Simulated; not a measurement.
B on an anion site across 3 hosts. These are PBE, PAW (plane waves to 420 eV) values and carry that method's errors. Charged cells are image-corrected; levels hold to tenths of an eV, spin–orbit coupling is left out, only levels at least 0.1 eV inside the gap count, hosts with a level within 0.25 eV of an edge are left out, and each defect is the lowest state found from one start.

```tsv
host	site at the start	sites, k-points	gap (eV)	localised charge states	levels above the VBM (eV)
6H silicon carbide	the C(h) site	144, 2×2×1 shifted	2.01	0, −1	(0/−1) 0.35
4H silicon carbide	the C(k) site	96, 2×2×2 shifted	2.23	0, −1	(0/−1) 0.28
metastable 2H silicon carbide	the C site	96, 2×2×2 shifted	2.31	0, −1	(0/−1) 0.26
```

The lowest level as a share of the gap: metastable 2H silicon carbide: 0.26 / 2.31 = 0.11; 4H silicon carbide: 0.28 / 2.23 = 0.13; 6H silicon carbide: 0.35 / 2.01 = 0.17.
